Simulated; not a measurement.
Run on BaAlSiH (P3m1, 4 atoms in the cell): relaxation of cell and atoms.

Level of theory: PBEsol, default PAW files made with PBE (plane waves).

The change in words: atoms on their sites; basis.ecutwfc: 420 eV → 505 eV; relax: default → cell and atoms. Reference geometry:
```
BaAlSiH
1.0
    4.31256     0.00000     0.00000
   -2.15628     3.73479     0.00000
    0.00000     0.00000     5.23624
Ba Al Si H
1 1 1 1
Cartesian
  0.00000   0.00000   0.05230
  2.15628   1.24493   2.43616
  0.00000   2.48986   2.83966
  2.15628   1.24493   0.70642
```

Reference input (self-consistent single point, DFT, PBEsol, plane waves, default PAW files made with PBE): basis.ecutwfc = 420 eV; kpoints.mp_grid.grid = 7 7 5; hamiltonian.xc = pbesol; hamiltonian.pseudopotentials = {kind: paw} (the program's default PAW files); scf.occupations.method = fermi_dirac; scf.occupations.width = 0.02 eV. This run's input differs from it in these lines:

Input:
```diff
@@ -6,3 +6,3 @@
   atoms:
-    - { symbol: Ba, position: [0.000000, 0.000000, 0.009989] }
+    - { symbol: Ba, position: [0.000000, 0.000000, 0.000440] }
     - { symbol: Al, position: [0.666667, 0.333333, 0.465250] }
@@ -11,3 +11,3 @@
 basis:
-  ecutwfc: 420.0
+  ecutwfc: 505.0
 kpoints:
@@ -19,2 +19,4 @@
   occupations: { method: fermi_dirac, width: 0.02 }
+relax:
+  cell: {}
 output:
```

Output (repeated stretches shortened):

```
   [... SCF lines of the steps left out ...]
relax step   1: F+E_penalty+E_count = -7026.20092661 eV  Δ(F+E_penalty+E_count) = +0.000e0 eV  max|allowed force component| = 1.541e-1 eV/Å  Δτ_max = 0.0000 Å  P = -1.434 GPa  Ω = 84.337 Å³  (6 SCF iters, dr2 threshold 1.00e-7 eV, accepted)
relax step   2: F+E_penalty+E_count = -7026.19078517 eV  Δ(F+E_penalty+E_count) = +1.014e-2 eV  max|allowed force component| = 3.650e-1 eV/Å  Δτ_max = 0.0809 Å  P = +1.762 GPa  Ω = 78.771 Å³  energy of the carried Pulay correction = +1.473e-4 eV  (5 [...]
   [... lines left out ...]
relax step   7: F+E_penalty+E_count = -7026.22355803 eV  Δ(F+E_penalty+E_count) = -1.744e-5 eV  max|allowed force component| = 7.992e-4 eV/Å  Δτ_max = 0.0017 Å  P = -0.003 GPa  Ω = 81.174 Å³  energy of the carried Pulay correction = +8.249e-5 eV  (4 [...]
relax step   8: F+E_penalty+E_count = -7026.22349069 eV  Δ(F+E_penalty+E_count) = +6.734e-5 eV  max|allowed force component| = 7.883e-4 eV/Å  Δτ_max = 0.0000 Å  P = -0.003 GPa  Ω = 81.174 Å³  stress off target by 4.95e-3 GPa  SCF on the basis [...]
basis re-selected at this cell: Δ(F+E_penalty+E_count) = +6.734e-5 eV, ΔP = -0.000 GPa vs the last step
the relaxation is at rest under the 6 symmetry operations that the run kept from its start: a minimum is not shown …
Stability not checked: this state was not tested for a lower state beside it, because too few of the mixer's solves of this state at the end of the SCF gave a …
Free energy (F): -7026.223491 eV
Internal energy: -7026.223491 eV  (E = F + TS)
   [... lines left out ...]
Fermi energy:    7.511276 eV
  cell:  # Å, volume = 81.1739 Å³
   [... lines left out ...]
  atoms:
    - { symbol: Ba, position: [6.556690147410096e-17, -2.775557556902662e-17, 0.004912692475752858] }
    - { symbol: Al, position: [0.6666666666666666, 0.33333333333333326, 0.4691286236185924] }
    - { symbol: Si, position: [0.33333333333333337, 0.6666666666666666, 0.5442260255586324] }
    - { symbol: H, position: [0.6666666666666666, 0.33333333333333326, 0.1246426583470223] }
```

The run converged. 

Summary of the result:
| Property | Value |
|---|---|
| Free energy E − TS (on the zero of these files) | -7026.2235 eV |
| Gap on the k-point mesh | 0.72 eV |
| Pressure | 0.00 GPa |
| Final cell | a = b = 4.3000 Å, c = 5.0693 Å, α = β = 90.00°, γ = 120.00° |
| Final volume per atom | 20.29 Å³ |
| Relaxation steps | 8 |

The starting cell comes from a database of computed structures (which also holds hypothetical and non-ambient phases and stackings), without a prior relaxation at this level. Its lattice was rescaled by up to half a per cent. The relaxation keeps the symmetry of its start, so its end need not be a minimum. The program's pressure includes its estimate of the finite-basis (Pulay) stress.

Cost on one core of a shared machine: roughly 50 s.
